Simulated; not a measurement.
Consider BaTiO$_{3}$ in the cubic perovskite structure (space group Pm-3m, No. 221; a = 3.970 Å).

Modification: C takes the place of O on all its sites; the structure is relaxed again.

Levels (PAW, earlier PAW set): PBEsol (420 eV, scalar-relativistic without spin-orbit coupling); r2SCAN (500 eV, spin-orbit coupling left out).

The geometry is relaxed with PBEsol.

| Quantity | Result |
|---|---|
| PBEsol pressure | 0.0 GPa |

Task: Predict the pressure from r2SCAN.

Result: The pressure goes from zero to 5.0 GPa.

Single points use the geometry relaxed with PBEsol. Their cutoffs differ, which shifts pressures a little. Whether these cells are dynamically stable was not tested. As relaxed here, BaTiC3 is a hypothetical phase, not in the database extracts checked. All final runs are without spin polarisation. Many cubic perovskites are stable only at high temperature; tilts and polar distortions were not tested. BaTiC3 has a high density of states at the Fermi level and may be magnetic at this level. This is not the structure that BaTiO3 has at room temperature and ambient pressure.
